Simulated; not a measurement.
Li2CN2 (I4/mmm, No. 139, 5 atoms in the cell; start COD 4031435) was calculated with PBEsol (plane waves, PAW).

Settings: plane-wave cutoff 520 eV, 14×14×14 k mesh, Fermi–Dirac smearing 0.01 eV, scalar-relativistic PAW data made under PBE.

The cell has the measured lattice parameters. Conventional cell: a = 3.6870 Å, b = 3.6870 Å, c = 8.6680 Å, α = 90.00°, β = 90.00°, γ = 90.00°.

```
Li2CN2
1.0
   -1.84350     1.84350     4.33400
    1.84350    -1.84350     4.33400
    1.84350     1.84350    -4.33400
N C Li
2 1 2
Direct
  0.14190   0.14190   0.00000
  0.85810   0.85810   0.00000
  0.00000   0.00000   0.00000
  0.75000   0.25000   0.50000
  0.25000   0.75000   0.50000
```

Question: List the 10 lowest band energies at Γ above −25 eV (eV, relative to the valence band maximum), grouping those that round alike.

Answer: At Γ: -17.52, -15.41, -5.95, -3.94 (×2), -3.39, -1.29 (×2), 3.89, 6.57.

Note: the file's cell can be that of a phase stable at another temperature; cell and atoms aren't relaxed at this level (largest force component 0.36 eV/Å).
